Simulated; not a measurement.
Functionals compared on the (110) surface of tetragonal CuAl2 in its 1x1 cell (cut with top plane Al, bottom plane Al), outermost plane spacing 0.78 Å in the ideal cut (one of several cuts of this face), with 1 Cu a cell over the bulk's ratio, in the program (plane waves, PAW). The structure was relaxed with PBE; the other rows are single points on it. Cutoff 420 eV (500 eV for r2SCAN).

Set-up: 16 atoms, Al10Cu6, 10.1 Å thick at the start (thin: gaps and levels are the slab's own); mesh 9x9x1; 0.1 eV smearing; dipole correction on; all atoms relaxed; symmetry of the start imposed; no spin, no spin-orbit, no U. These notes are the PBE run's.

```csv
functional,work function of the top face (eV),rough cost of the single point
PBE,4.27,–
LDA,4.50,around 110 core-seconds (rough)
PBEsol,4.35,around 110 core-seconds (rough)
RPBE,?,very roughly 110 core-seconds
r2SCAN,4.37,about 3 core-minutes (a rough figure)
```

Problem. Some entries are withheld; supply them.

Solution. 
- RPBE, work function of the top face (eV): 4.17

The program is a first-principles code.
